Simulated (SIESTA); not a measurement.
Convergence series on ZnSnP2 (I-42d, 8 atoms in the cell)

```yaml
crystal:
  lattice:
    - [-2.78676, 2.78676, 5.58800]
    - [2.78676, -2.78676, 5.58800]
    - [2.78676, 2.78676, -5.58800]
  atoms:
    - { symbol: Zn, position: [0.75000, 0.25000, 0.50000] }
    - { symbol: Zn, position: [0.00000, 0.00000, 0.00000] }
    - { symbol: Sn, position: [0.25000, 0.75000, 0.50000] }
    - { symbol: Sn, position: [0.50000, 0.50000, 0.00000] }
    - { symbol: P, position: [0.37500, 0.35362, 0.47862] }
    - { symbol: P, position: [0.64638, 0.12500, 0.02138] }
    - { symbol: P, position: [0.87500, 0.89638, 0.52138] }
    - { symbol: P, position: [0.10362, 0.62500, 0.97862] }
```

Method of the run: GGA PBE, numerical atomic orbitals DZP, PseudoDojo PBE standard norm-conserving potentials (rewritten from UPF to PSML) (SIESTA).

The starting cell comes from a database of computed structures (which also holds hypothetical and non-ambient phases and stackings), without a prior relaxation at this level. Its lattice was rescaled by a random factor within 2.5 % of one. Values carry the incompleteness of an atom-centred basis. In the base run, with a pressure of about 5 GPa the cell is away from its equilibrium volume at this level.

Held fixed: XC.functional = GGA; XC.authors = PBE; potentials = PseudoDojo PBE standard; PAO.BasisSize = DZP; PAO.EnergyShift = 0.01 Ry; kgrid.MonkhorstPack = 4 4 4; OccupationFunction = FD; ElectronicTemperature = 10 K; MaxSCFIterations = 150; SCF.Mixer.Method = Pulay; SCF.Mixer.Weight = 0.1; SCF.Mixer.History = 6; SCF.DM.Tolerance = 1.0E-04.

ΔF is the free energy per atom less that of the last row (800 Ry).

| MeshCutoff | ΔF (meV/atom) | pressure (GPa) | largest force (eV/Å) | gap on the mesh (eV) |
|---|---|---|---|---|
| 320 Ry | -6.7 | 4.96 | 0.280 | 1.246 |
| 360 Ry | -5.6 | 4.95 | 0.280 | 1.246 |
| 400 Ry | -5.1 | 4.95 | 0.280 | 1.246 |
| 460 Ry | -2.6 | 4.92 | 0.279 | 1.246 |
| 520 Ry | -1.82 | 4.91 | 0.278 | 1.246 |
| 600 Ry | -1.50 | 4.90 | 0.278 | 1.246 |
| 700 Ry | -0.24 | 4.89 | 0.278 | 1.246 |
| 800 Ry | 0.00 | 4.88 | 0.278 | 1.246 |

Gap on the mesh within 0.01 eV of the last row: from MeshCutoff = 320 Ry on, the coarsest one. The value it settles on is 1.246 eV at this level of theory and with the other settings as held.

Largest force within 0.02 eV/Å of the last row: from MeshCutoff = 320 Ry on, the coarsest one. The value it settles on is 0.278 eV/Å at this level of theory and with the other settings as held.

The gap is read on the k-point mesh of the run and can differ from the gap over the whole zone at this level.

Left out of this page: 4 runs of the series unsound by tests on forces, stress, charge or solver warnings.
